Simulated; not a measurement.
## Relaxation of the atoms of a (101) slab of PbTiO3 (cut from a parent of space group no. 99; 15 atoms in the cell) at several settings

```
PbTiO3
1.0
    3.84969     0.00000     0.00000
    0.00000     5.62149     0.00000
    0.00000     0.00000    23.10500
Ti Pb O
3 3 9
Cartesian
  1.92484   0.84354   9.21069
  1.92484   3.82870  12.05270
  1.92484   1.19237  14.89471
  0.00000   3.54085   9.10270
  0.00000   0.90452  11.94471
  0.00000   3.88968  14.78669
  1.92484   5.19336   7.99999
  1.92484   2.38261   7.99999
  0.00000   1.06445   9.42099
  1.92484   2.55702  10.84200
  1.92484   5.36777  10.84200
  0.00000   4.04960  12.26300
  1.92484   5.54218  13.68401
  1.92484   2.73144  13.68401
  0.00000   1.41327  15.10501
```

Base: PBE, PAW files run with an electronic-structure code. Its settings: basis.ecutwfc = 30.9 Ry; kpoints.mp_grid.grid = 3 2 1; hamiltonian.xc = pbe; hamiltonian.pseudopotentials = {kind: paw} (the program's default PAW files); scf.occupations.method = cold; scf.occupations.width = 0.0073 Ry.

Each line gives the change from the base single point and the result:

- atoms moved at random; relax: default → atoms; relax.f_tol: default → 0.03 eV/Å: pressure averaged over the cell with its vacuum 0.92 GPa; largest force (vector length) 0.022 eV/Å; relaxation steps 14; free energy against the base single point -222.3 meV/atom.
- atoms moved at random; relax: default → atoms; relax.f_tol: default → 0.1 eV/Å: pressure averaged over the cell with its vacuum 0.76 GPa; largest force (vector length) 0.060 eV/Å; relaxation steps 9; free energy against the base single point -221.9 meV/atom.
- atoms moved at random; scf.convergence.dr2_threshold: default (1e-07 eV) → 0.001 eV; relax: default → atoms; relax.f_tol: default → 0.03 eV/Å: pressure averaged over the cell with its vacuum 0.89 GPa; largest force (vector length) 0.025 eV/Å; relaxation steps 17; free energy against the base single point -222.3 meV/atom.

The starting cell has typed, rounded lattice constants, without a prior relaxation at this level. The slab is cut from that crystal, and its faces are unrelaxed. Its lattice was rescaled in the plane by a random factor within 2.5 % of one. Spin polarisation is off, so a magnetic state, if there is one, cannot be reached. The two faces of this cut differ, and no dipole correction was used. In the base run, forces exceed 1 eV/Å. Without a gap this mesh is coarse (it stands for a supercell whose shortest in-plane vector is 11 Å).

Keys are those of the program.
